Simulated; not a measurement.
System: cubic perovskite KMgF3. Method: PBEsol (plane waves, PAW).

Settings: plane-wave cutoff 560 eV, 6×6×6 k mesh, perturbation theory, scalar-relativistic PAW data made under PBE.

The cell has the measured lattice: a = 3.990 Å, b = 3.990 Å, c = 3.990 Å, α = 90.00°, β = 90.00°, γ = 90.00°.

**Question.** Give the computed high-frequency dielectric constant and static dielectric constant.

**Answer.** 
* **high-frequency dielectric constant**: 2.12
* **static dielectric constant**: 7.04

Measured, for comparison: high-frequency dielectric constant 1.85 (room temperature, not corrected to a static lattice; as tabulated in Dubrovin et al. (2021), arXiv:2110.13026); static dielectric constant 5.39 (room temperature, not corrected to a static lattice, our sources range from 5.39 to 6.97; as tabulated in Dubrovin et al. (2021), arXiv:2110.13026). Computed (rounded) less measured: high-frequency dielectric constant +15 % (not all of it PBEsol's miss, since this measured value lies below the square of the crystal's refractive index in visible light), static dielectric constant not scored (sources differ).

Note: the cell isn't this level's own, so it is under some stress, which shifts stiffness and frequencies.

The program is an electronic-structure code.
